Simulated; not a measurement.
Band offset of KTaO3/KNbO3 (001) on KTaO3 by the potential line-up, from a (001) superlattice of 4 unit cells of KTaO3 and 4 of KNbO3 (both in the cubic perovskite type), in-plane lattice that of KTaO3; the cell holds K8O24Ta4Nb4 (KNbO3 held in this type, which need not be the stable form; untilted and non-polar, as the cell's symmetry holds it, where a distortion can lie lower). Offsets are the edge of KNbO3 less that of KTaO3.

Levels used, each named beside its values: PBE (plane waves to 420 eV, PAW); HSE06 (plane waves to 420 eV, PAW). Geometries and values that name no level are of the first. No spin–orbit coupling; the runs are not spin-polarised; PBE gaps are too small against experiment. Its k-point mesh 6×6×1, Fermi–Dirac width 0.01 eV. HSE06 ran on meshes of its own (5×5×5); its edges and gaps are taken over the mesh and over extra points off it, mostly where PBE has its edges.

```csv
quantity (eV),KTaO3,KNbO3
valence edge over the bulk's mean potential (HSE06),2.651,2.915
conduction edge over the same (HSE06),6.117,5.676
```

In the superlattice the mean electrostatic potential energy in KNbO3 lies -0.180 eV against that in KTaO3 (PBE).

Task: Work out the offsets and the type of alignment.

Result: Valence: 2.915 − (2.651) + (-0.180) = +0.08 eV. Conduction: 5.676 − (6.117) + (-0.180) = -0.62 eV. The junction is type I (straddling).
